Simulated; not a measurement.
AuAl2: strain along the normal

AuAl2 (fluorite, Fm-3m, 18.555 Å³/atom at rest) under an equal strain ε in the (001) plane with the normal axis free, as in a coherent film. PBE in a plane-wave DFT program (PAW, default set), 420 eV, 17×17×17 Γ-centred mesh, Fermi-Dirac smearing 0.10 eV; ions are relaxed within the symmetry of each cell.

Here s stands for strain and y for normal strain.

```csv
strain (%),normal strain (%)
-3.00,?
-1.50,1.99
-1.00,1.30
-0.50,0.64
0.00,0.00
0.50,-0.61
1.00,-1.20
1.50,-1.78
```

The 7 complete rows are fitted with a straight line, y against s. Means: s 0, y 0.049. About the means, the sum of products is -8.7800 and the sum of squares of s is 7.0000; the slope is their ratio. Least squares gives y = 0.049 - 1.2543·s. Residuals (row less fit): 0.060, -0.003, -0.036, -0.049, -0.032, 0.005, 0.052; standard error 0.047 (degrees of freedom: 5). The slope, -1.25 ± 0.02, is the elastic response of the normal axis, −2C12/C11 for this plane.

Question: What does the fit predict for y at s = -3.00, and how far is the calculated value from it?

Answer: y = 0.049 - 1.2543 × (-3.0) = 3.812%. The calculation gives 4.17%, 0.358% above the prediction (6.0 % of the range of y in the table). The row lies outside the fitted rows, so this is an extrapolation. From the scatter of the fitted rows alone, a prediction at this place has a standard error of 0.073%, so the miss is 4.9 times that.

One order more, fitted to all 13 runs of the series, follows each within 0.01, so the miss is the next term of a smooth law. In a metal these values are sensitive to mesh and smearing; energies are taken to zero smearing, stresses follow the free energy. Rows are the converged runs of the series near zero and its far end; series whose fitted rows scatter by over a few per cent of the range, as at a crossing or softening among them, aren't shown in this form. Most that stay on the fit to the last digits aren't either.
